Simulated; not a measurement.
The slab is Si(100) 2x1 dimer surface, one row of 4 dimers, 5 layers, bottom layer H-capped and fixed, every top atom capped by H; cell 7.7 x 15.3 Å; about 5 Å thick over the host's atoms, 24 atoms held; the lower dihydride is canted and the layers over it are shifted sideways by a few tenths of an Å, alike in all states. Computed with PBE-D3(BJ) (plane waves to 420 eV, PAW). k mesh 2 x 1 x 1. The slab states were run without spin polarisation. Results hold for this slab, coverage and mesh. Energies are static: no zero-point or thermal part.

End point of the saddle search for this step (that it has no second negative curvature is not shown): the surface fragment of SiH2Cl2 exchanges a second ligand with a neighbouring Si-H group, starting from the surface left by an earlier step (SiH2Cl2 exchanges a ligand with a surface Si-H group and HCl forms), after HCl has left. Atoms near the reaction:

```
atom    x (Å)   y (Å)   z (Å)
------  -----  ------  ------
Si(5)   1.056   6.323   6.359
Si(7)   4.680   6.365   6.397
Si(32)  1.766   8.305   7.360
Si(34)  4.170   8.305   7.616
Si(36)  1.056  10.288   6.362
Si(38)  4.683  10.246   6.398
H(61)   1.139   8.279   9.028
Si(a0)  2.839   8.279   9.574
Cl(a2)  0.377   8.250  10.622
H(a3)   2.989   9.568  10.291
H(a4)   2.999   6.974  10.259
```

Task: Which atoms move along the unstable mode, and how sharp is the barrier?

Result: 
```csv
atom,x,y,z (unit mode)
H(61),-0.29,0.00,0.63
Cl(a2),-0.39,-0.01,-0.28
Si(a0),0.35,0.00,-0.27
Si(34),0.11,0.00,-0.15
```
The curvature along the mode is -3.7 eV/Å^2 (its overall sign is arbitrary for the vector); the point lies 2.32 eV over the start.
